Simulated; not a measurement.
Ge on the N site (Ge_N) (metastable zinc-blende InN host)

The numbers are results of PBE, PAW (plane waves to 420 eV), not measurements. Cell and caveats: 64-site cell; 2×2×2 shifted k-points; start: the N site; no spin–orbit coupling; not converged in cell size. PBE closes the gap of InN at Γ, which these k-points skip, so the charge state and its moment may change on a denser mesh.

Neighbours after relaxation, in Å: of the Ge atom: In 2.50, In 2.50, In 2.50, In 2.50.

```
charge  moment (μB)  largest move off a lattice site (Å)
------  -----------  -----------------------------------
0               1.0                                 0.32
```
